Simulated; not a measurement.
A structure of HfO2-1T monolayer off equilibrium:

```
CELL_PARAMETERS angstrom
      3.23000     0.00000     0.00000
     -1.61500     2.79726     0.00000
      0.00000     0.00000    20.40500
ATOMIC_POSITIONS crystal
  O  0.66667 0.33333 0.44107
  Hf 0.00000 0.00000 0.50000
  O  0.33333 0.66667 0.55893
```

Calculation: PBE+D3(BJ) (plane waves to 420 eV, PAW). Spin–orbit coupling is left out. Its k-point mesh 12×12×1, Fermi–Dirac width 0.01 eV.

**Question.** What forces act on the atoms (eV/Å, in the order given)?

**Answer.** 
```tsv
atom	Fx	Fy	Fz
O1	0.000	0.000	3.369
Hf2	0.000	0.000	0.000
O3	0.000	0.000	-3.369
```
